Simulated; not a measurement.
Start from Cd in the hcp (Mg type) structure (space group P6_3/mmc, No. 194; relaxed with 0.1 eV smearing).

```
CELL_PARAMETERS angstrom
      3.02943     0.00000     0.00000
     -1.51472     2.62357     0.00000
      0.00000     0.00000     5.75892
ATOMIC_POSITIONS crystal
  Cd 0.66667 0.33333 0.75000
  Cd 0.33333 0.66667 0.25000
```

Cartesian axes are those of the cell as printed.

Calculations: PBE (PAW, without spin-orbit coupling).

The change: uniaxial strain ε_xx = +2.50 %, all other strain components held at zero, atoms relaxed at fixed cell.

**Question.** Predict the stress tensor and what it implies for the stiffness.

**Answer.** Stress of the strained cell less that of the base (GPa, compression positive):
```
   -1.5     0.0     0.0
    0.0    -0.9     0.0
    0.0     0.0    -0.7
```

Then −Δσ_ii/ε with ε = 0.0250 gives secant stiffness values (nonlinear terms included at this strain): C11 ≈ 60 GPa, C12 ≈ 35 GPa and C13 ≈ 28 GPa.

No phonon test of stability was made.
